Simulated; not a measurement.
Base system: Ni in the hcp (Mg type) structure (space group P6_3/mmc, No. 194; a = 2.450 Å, c = 4.014 Å; ferromagnetic; relaxed with 0.1 eV smearing). Axes: x lies along a and z along c of the hexagonal cell.

Calculations: PBEsol (PAW, no SOC), earlier PAW set.

Strains are applied to the cell and any free atomic positions relax; under biaxial strain the out-of-plane vector relaxes too.

One change was made to it. Results:

The pressure (mean of the normal stresses, compression positive) remains 0.0 GPa; the largest site moment is still 0.65 μB.

**Question.** Name the change that was made.
A) biaxial strain −1.64 %, plane normal [001], relaxed out of plane
B) biaxial strain +4.12 %, plane normal [001], relaxed out of plane
C) biaxial strain +0.69 %, plane normal [001], relaxed out of plane
D) tensor shear ε_xz = −0.49 %

**Answer.** D, tensor shear ε_xz = −0.49 %. For comparison, the pressure in the other runs: biaxial strain −1.64 %, plane normal [001], relaxed out of plane gives 5.4 GPa; biaxial strain +0.69 %, plane normal [001], relaxed out of plane gives -1.9 GPa; biaxial strain +4.12 %, plane normal [001], relaxed out of plane gives -9.1 GPa.

The magnetic state is the one reached from the starting moments; the real material's order can differ, and small cells can't hold many antiferromagnetic ones. Stability against distortions was not tested. This is not the structure that Ni has at room temperature and ambient pressure.
